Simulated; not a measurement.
**A computed series for CuI: alloy series**

The reference is CuI in the zinc blende structure (space group F-43m, No. 216; a = 6.0230 Å).

The other end (x = 1) is AgI in the zinc blende structure (space group F-43m, No. 216): 35.55 Å³/atom, gap 1.82 eV.

Ag replaces a fraction x of Cu; each row is one arrangement (x, atoms in the cell, starting space group or random), fully relaxed.

Calculations: r2SCAN, spin-orbit coupling left out.

| change | volume per atom | electron mass | band gap |
|---|---|---|---|
| base | 27.31 Å³ | 0.18 mₑ (at Γ) | 1.67 eV |
| x(Ag) = 0.25, 8 atoms, P-43m | 29.23 Å³ | 0.18 mₑ (at Γ) | 1.55 eV |
| x(Ag) = 0.25, 8 atoms, P-4m2 | 29.18 Å³ | 0.19 mₑ (at Γ) | 1.50 eV |
| x(Ag) = 0.25, 8 atoms, Amm2 | 29.21 Å³ | 0.18 mₑ (at Γ) | 1.53 eV |
| x(Ag) = 0.5, 4 atoms, P-4m2 | 31.17 Å³ | 0.19 mₑ (at Γ) | 1.48 eV |
| x(Ag) = 0.75, 8 atoms, P-4m2 | 33.29 Å³ | 0.20 mₑ (at Γ) | 1.50 eV |
| x(Ag) = 0.75, 8 atoms, Pmm2 | 33.24 Å³ | 0.20 mₑ along a, 0.19 mₑ along b, 0.19 mₑ along c (at Γ) | 1.51 eV |
| x(Ag) = 0.75, 8 atoms, Amm2 | 33.25 Å³ | 0.19 mₑ (at Γ) | 1.53 eV |

Each cell is one ordered arrangement of few atoms, which overstates ordering effects compared with a random alloy. With I present, leaving out spin-orbit coupling can change the band edges. Masses are band curvatures over ±0.01 Å⁻¹ around the edge. Whether these cells are dynamically stable was not tested. The final runs are not spin-polarised.
